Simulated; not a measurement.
Terminations of the (111)A surface of zinc-blende GaAs (Ga plane on top), measured from the surface '2x2 with 3 H on 4 top atoms'. Atoms come from or go to: Al: fcc Al, As: rhombohedral As, H: ½ H2(g), I: ½ I2(g), In: tetragonal indium, O: ½ O2(g), Si: silicon. ΔE is the energy of forming the row's surface from that one (negative: more stable at these reservoirs); the vacuum level's shift is aligned on the shared bottom. No zero-point or thermal terms. These are constructed structures in small cells; real faces may alloy, dewet or reconstruct in larger ones, and not all known structures of the face are among them. Slabs of about 14 Å, Fermi-Dirac smearing of 0.025 eV. Bottom of the slabs: H caps. Relaxed from the named starts with such symmetry as they have, on meshes of like density; energies extrapolated to zero smearing; spin only where a row says so; no spin-orbit coupling, no U. Brackets mark spin-polarised runs, whose order is one that fits the cell. Where a second, spin-polarised start was run, the lower counts. A dash marks a value that is undefined for that row (no clear gap, or no work function of a gapped slab) or was not read reliably on its mesh.

The numbers are results of PBE (plane waves to 420 eV, PAW), not measurements.

| surface | atoms added per 1x1 | ΔE per 1x1 (eV) | slab gap (eV) | shift of the vacuum level (eV) | work function (eV) |
|---|---|---|---|---|---|
| As trimer, 2x2 | +0.75 As, -0.75 H | -0.08 | 0.61 | 0.17 | – |
| 2x2 O adatom at H3 [spin, 0.7 μB a cell] | -0.75 H, +0.25 O | 0.04 | – | -0.55 | 4.22 |
| 2x2 Al adatom at H3 | +0.25 Al, -0.75 H | 0.49 | ___ | -0.87 | – |
| 2x2 O adatom at T4 (2 Ga–O bonds formed; 1 As–O bonds broke) [spin start, no net moment] | -0.75 H, +0.25 O | -0.08 | – | -0.23 | 4.18 |
| 2x2 with 1 H on 4 top atoms [spin start, no net moment] | -0.5 H | 0.20 | 0.72 | -0.47 | – |
| 2x2 Si adatom at T4 [spin, 0.5 μB a cell] | -0.75 H, +0.25 Si | 0.57 | – | -0.63 | 3.81 |
| I on every top atom [spin start, no net moment] | -0.75 H, +1 I | ___ | – | 0.31 | 5.47 |
| 2x2 Si adatom at H3 [spin, 0.6 μB a cell] | -0.75 H, +0.25 Si | 0.60 | – | -0.60 | – |
| 2x2 with 3 H on 4 top atoms | none | 0.00 | – | 0.00 | – |
| 2x2 In adatom at T4 | -0.75 H, +0.25 In | 0.36 | – | -0.76 | – |

Question: Fill in the missing entries.

Answer: 
- 2x2 Al adatom at H3, slab gap (eV): 0.26
- I on every top atom [spin start, no net moment], ΔE per 1x1 (eV): -0.96
